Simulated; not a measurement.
L1₂ (Cu3Au-type) Ni3Fe was calculated with PBE0 (plane waves, PAW).

Settings: plane-wave cutoff 460 eV, 8×8×8 k mesh, Fermi–Dirac smearing 0.05 eV, spin-polarised with parallel moments, scalar-relativistic PAW data made under PBE.

Response to compression and expansion:

```
V (Å³/atom)  P (GPa)  moment (μB per cell of 4 atoms)
-----------  -------  -------------------------------
10.667         11.61                             6.08
10.978          5.08                             6.09
11.188          1.23                             6.09
11.541         -4.36                             6.09
11.823         -8.13                             6.10
```

The program is a first-principles code.
